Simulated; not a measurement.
TlBr (Pm-3m): electron mass 0.327 mₑ, hole mass 0.458 mₑ, dielectric constants ε∞ = 5.47 and ε₀ = 53.3, effective LO phonon energy 13.5 meV (band masses from the program with r2SCAN+D4 with spin-orbit coupling, rigid bands, cell and atoms relaxed with r2SCAN+d4; dielectric constants and zone-centre modes from r2SCAN+D4 on its own relaxed cell).

Q: Estimate a shallow donor's binding energy, its radius and the Mott density in the hydrogenic model.

A: E_d = 13.606 eV × m/ε₀² = 1.57 meV and a = 0.0529 nm × ε₀/m = 8.63 nm; n^(1/3) a = 0.26 gives 2.7e16 cm⁻³. The orbit spans many cells, so the model is sensible.

Q: Bracket the exciton binding energy.

A: The reduced mass is 0.191 mₑ, which gives 0.914 meV with ε₀ and 86.8 meV with ε∞. The phonon energy lies between the two, so neither limit holds, and the model's value lies between them.

Isotropic masses (harmonic means over directions) and a parabolic band; the masses carry the functional's gap error.
